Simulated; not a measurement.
## Effect of strain tensor (xx, yy, zz, yz, xz, xy) = (−1.66, −0.48, +0.43, −0.85, +1.66, −2.21) % on Pd

Start from Pd in the fcc (Cu type) structure (space group Fm-3m, No. 225; a = 3.9104 Å; relaxed with 0.1 eV smearing). Axes: x, y, z lie along the cube axes.

Now apply this change: strain tensor (xx, yy, zz, yz, xz, xy) = (−1.66, −0.48, +0.43, −0.85, +1.66, −2.21) %; the atoms relax in the strained cell.

The values are results of r2SCAN (PAW, no SOC), not measurements. Γ-centred 29×29×29 mesh, Fermi–Dirac width 0.1 eV.

```csv
quantity,base,changed,shift
space group,Fm-3m (No. 225),P-1 (No. 2),–
shortest interatomic distance,2.765 Å,2.675 Å,-0.090 Å
energy relative to the base (free energy F),0 meV/atom,+17 meV/atom,+17 meV/atom
band gap,zero,zero,–
"stress (xx, yy, zz, yz, xz, xy; compression positive)",–,"(4.9, 4.1, 3.1, 1.3, -2.8, 4.0) GPa",–
```

No phonon test of stability was made. All final runs are without spin polarisation. Pd has a high density of states at the Fermi level and may be magnetic at this level.
